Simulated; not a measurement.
**AlP: tensor shear ε_xz = +1.71 %**

Consider AlP in the zinc blende structure (space group F-43m, No. 216; a = 5.5078 Å). Axes: x, y, z lie along the cube axes.

Modification: tensor shear ε_xz = +1.71 % (engineering shear γ = 0.0342); the atoms relax in the strained cell.

Level of theory: PBE, scalar-relativistic without spin-orbit coupling. k-mesh 10×10×10 (Γ-centred); smearing 0.05 eV (Fermi–Dirac).

```json
[
 {"quantity": "volume per atom", "base": "20.88 Å³", "changed": "20.88 Å³", "shift": "-0.006 Å³"},
 {"quantity": "space group", "base": "F-43m (No. 216)", "changed": "Imm2 (No. 44)", "shift": "–"},
 {"quantity": "shortest interatomic distance", "base": "2.385 Å", "changed": "2.374 Å", "shift": "-0.011 Å"},
 {"quantity": "energy relative to the base (free energy F)", "base": "0 meV/atom", "changed": "+4.6 meV/atom", "shift": "+4.6 meV/atom"},
 {"quantity": "pressure (mean of the normal stresses, compression positive)", "base": "0.00 GPa", "changed": "0.01 GPa", "shift": "+0.01 GPa"},
 {"quantity": "band gap", "base": "1.63 eV", "changed": "1.43 eV", "shift": "-0.205 eV"},
 {"quantity": "gap character", "base": "–", "changed": "indirect, Γ → X", "shift": "–"},
 {"quantity": "smallest direct gap", "base": "3.09 eV", "changed": "2.88 eV", "shift": "-0.202 eV"},
 {"quantity": "valence-band top at Γ (three highest levels, from the VBM)", "base": "0.00, 0.00, 0.00 eV", "changed": "0.00, -0.15, -0.27 eV", "shift": "–"},
 {"quantity": "largest internal atomic displacement", "base": "–", "changed": "0.014 Å", "shift": "–"},
 {"quantity": "stress (xx, yy, zz, yz, xz, xy; compression positive)", "base": "–", "changed": "(0.03, -0.03, 0.03, 0.00, -2.07, 0.00) GPa", "shift": "–"}
]
```

Whether these cells are dynamically stable was not tested. k-point labels follow each cell's own Brillouin zone.
